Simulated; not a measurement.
Start from VPt$_{3}$ in the Cu3Au type structure (space group Pm-3m, No. 221; a = 3.871 Å; ferromagnetic; relaxed with 0.1 eV smearing). Axes: x, y, z lie along the cube axes.

Computed with DFT with PBEsol, PAW potentials and a 420 eV plane-wave cutoff, without spin-orbit coupling.

For the base:

```
Item                Value
---------------  --------
Volume per atom  14.50 Å³
```

Perturbation: biaxial strain −2.09 %, plane normal [001], relaxed out of plane (Cartesian); in-plane vectors clamped, the third vector and the atoms free.

Q: What happens to the volume per atom?

A: The volume per atom falls by 0.29 Å³ (14.50 Å³ → 14.21 Å³).

The magnetic state is the one reached from the starting moments; the real material's order can differ, and small cells can't hold many antiferromagnetic ones. Whether these cells are dynamically stable was not tested.
